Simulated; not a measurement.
## Effect of Mg → Zr on Mg

Start from Mg in the hcp (Mg type) structure (space group P6_3/mmc, No. 194; a = 3.175 Å, c = 5.185 Å).

Perturbation: every Mg is replaced by Zr; the structure is relaxed again.

Calculations: DFT with r2SCAN, PAW potentials and a 500 eV plane-wave cutoff, no spin-orbit coupling, earlier PAW set. Settings: 16×16×9 k-points, 0.05 eV Fermi–Dirac smearing, for the changed cell.

The volume per atom grows by 0.87 Å³ (22.63 Å³ → 23.50 Å³) and the density rises by 4.662 g/cm³ to 6.45 g/cm³. The lattice parameter a rises by 0.071 Å to 3.246 Å and the c/a ratio decreases by 0.046 to 1.587. The space group stays P6_3/mmc (No. 194). The change in c/a is rough, since the cell shape of Mg is sensitive to the k-mesh: on a coarser 12×12×6 mesh it relaxed to about a = 3.190 Å and c = 5.126 Å. The band gap remains zero.

Stability against distortions was not tested. All final runs are without spin polarisation.
